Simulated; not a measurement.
# A computed series for FeAs2: response to strain

Base system: FeAs₂ (space group Pnnm, No. 58; a = 5.244 Å, b = 5.906 Å, c = 2.841 Å; non-magnetic). Axes: x, y, z lie along a, b, c of the conventional cell.

Strains are applied to the cell and any free atomic positions relax.

Method: PBEsol, PAW, cutoff 420 eV, no SOC.

Notes on the quantities. pressure: mean of the normal stresses, compression positive.

```
change                          volume per atom     pressure  band gap
------------------------------  ---------------  -----------  --------
base                                   14.66 Å³     0.0 kbar   0.25 eV
isotropic strain +1.74 %               15.44 Å³          ___       ___
isotropic strain +4.97 %               16.96 Å³  -166.0 kbar   0.18 eV
uniaxial strain ε_yy = −0.98 %         14.52 Å³    17.5 kbar   0.22 eV
uniaxial strain ε_zz = +0.56 %         14.74 Å³    -7.5 kbar   0.24 eV
```

Q: What belongs in the blanks?

A: 
- isotropic strain +1.74 %, pressure: -73.8 kbar
- isotropic strain +1.74 %, band gap: 0.23 eV

Stability against distortions was not tested. Starting moments died away, wholly or in part, for the base; another magnetic solution may exist. The final runs are not spin-polarised. The zero or small gap of FeAs2 can change with the level of theory.
